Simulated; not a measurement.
The reference is GaAs in the zinc blende structure (space group F-43m, No. 216; a = 5.659 Å).

The other end (x = 1) is AlAs in the zinc blende structure (space group F-43m, No. 216): 22.84 Å³/atom, gap 1.34 eV.

Calculations: PBEsol (PAW, no spin-orbit coupling).

For the base:

The band gap is 0.42 eV and the valence-band top at Γ comes out as 0.00, 0.00, 0.00 eV.

The change: Al replaces 50.0 % of the Ga, ordered in a cell of 8 atoms (starting symmetry Cm) and fully relaxed.

Starting cell:

```yaml
crystal:
  lattice:
    - [0.00000, -2.83340, -2.83340]
    - [-2.83340, -2.83340, 5.66680]
    - [-5.66680, 2.83340, -2.83340]
  atoms:
    - { symbol: As, position: [0.31250, 0.62500, 0.43750] }
    - { symbol: As, position: [0.81250, 0.62500, 0.93750] }
    - { symbol: As, position: [0.06250, 0.12500, 0.68750] }
    - { symbol: As, position: [0.56250, 0.12500, 0.18750] }
    - { symbol: Al, position: [0.00000, 0.00000, 0.00000] }
    - { symbol: Ga, position: [0.50000, 0.00000, 0.50000] }
    - { symbol: Ga, position: [0.75000, 0.50000, 0.25000] }
    - { symbol: Al, position: [0.25000, 0.50000, 0.75000] }
```

What does the calculation give for the band gap, valence-band top at Γ and mean first-shell distances after the change?

The band gap increases by 0.70 eV to 1.12 eV; the valence-band top at Γ (three highest levels, from the VBM) changes from 0.00, 0.00, 0.00 eV to 0.00, -0.01, -0.01 eV; the mean first-shell distances amounts to Ga–As 2.453 Å (end compound 2.450 Å), Al–As 2.455 Å (end compound 2.457 Å).

Each cell is one ordered arrangement of few atoms, which overstates ordering effects compared with a random alloy. Whether these cells are dynamically stable was not tested.
